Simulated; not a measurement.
BaZrO3: pressure series

Consider BaZrO3 in the cubic perovskite structure (space group Pm-3m, No. 221).

```
CELL_PARAMETERS angstrom
      4.18068     0.00000     0.00000
      0.00000     4.18068     0.00000
      0.00000     0.00000     4.18068
ATOMIC_POSITIONS crystal
  Ba 0.00000 0.00000 0.00000
  Zr 0.50000 0.50000 0.50000
  O  0.00000 0.50000 0.50000
  O  0.50000 0.50000 0.00000
  O  0.50000 0.00000 0.50000
```

Cell and atoms are relaxed at each pressure.

Level of theory: Kohn–Sham DFT with the PBEsol functional, run with PAW and 420 eV plane waves, no spin-orbit coupling, earlier PAW set.

Notes on the quantities. enthalpy: H = E + PV relative to the base's energy; band gap: an upper bound: an edge found on the path is not a true extremum; the base alone.

```
variant           shortest interatomic distance       enthalpy  band gap     density
----------------  -----------------------------  -------------  --------  ----------
base                                    2.090 Å              –   3.18 eV  6.28 g/cm³
pressure −2 GPa                         2.099 Å  -0.18 eV/atom   3.15 eV  6.21 g/cm³
pressure −1 GPa                         2.095 Å  -0.09 eV/atom   3.17 eV  6.25 g/cm³
pressure 3 GPa                          2.078 Å  +0.27 eV/atom   3.22 eV  6.40 g/cm³
pressure 7 GPa                          2.063 Å  +0.63 eV/atom   3.26 eV  6.54 g/cm³
pressure 15 GPa                         2.037 Å  +1.31 eV/atom   3.34 eV  6.79 g/cm³
pressure 30 GPa                         1.997 Å  +2.54 eV/atom   3.37 eV  7.20 g/cm³
pressure 50 GPa                         1.956 Å  +4.08 eV/atom   3.28 eV  7.66 g/cm³
pressure 100 GPa                        1.884 Å  +7.61 eV/atom   2.92 eV  8.58 g/cm³
```

Load acts through the strain it causes; cell and atoms are relaxed under it. No phonon test of stability was made. No other phases were tried under pressure.
